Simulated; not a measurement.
Response to strain and stress in B

Start from B in a hypothetical cell (space group Cmce, No. 64; a = 2.938 Å, b = 5.324 Å, c = 3.264 Å), relaxed at zero pressure. It is not boron's ambient phase, which is built of B₁₂ icosahedra. Axes: x, y, z lie along a, b, c of the conventional cell.

Atoms relax in every strained cell; under biaxial strain the out-of-plane vector relaxes, under stress the whole cell.

The values are results of plane-wave PAW DFT at the PBE level (unnamed code 420 eV), no SOC, not measurements.

Candidates:
(a) strain tensor (xx, yy, zz, yz, xz, xy) = (+1.41, +1.71, +0.23, +1.15, −2.08, +0.21) %
(b) uniaxial strain ε_xx = +2.44 %
(c) isotropic strain −2.16 %
(d) uniaxial strain ε_zz = −1.02 %
(e) isotropic strain −5.92 %

Notes on the quantities. energy relative to the base: free energy F.

**Question.** Order them by energy relative to the base, lowest first.

**Answer.** (d) uniaxial strain ε_zz = −1.02 % (+1.4 meV/atom), (b) uniaxial strain ε_xx = +2.44 % (+6.4 meV/atom), (a) strain tensor (xx, yy, zz, yz, xz, xy) = (+1.41, +1.71, +0.23, +1.15, −2.08, +0.21) % (+21 meV/atom), (c) isotropic strain −2.16 % (+23 meV/atom), (e) isotropic strain −5.92 % (+193 meV/atom)

For a metal this mesh is rough: anisotropic stresses are uncertain by several tenths of a GPa, and small strain energies follow. Relaxations can't break the symmetry they start with, and stability was not tested.
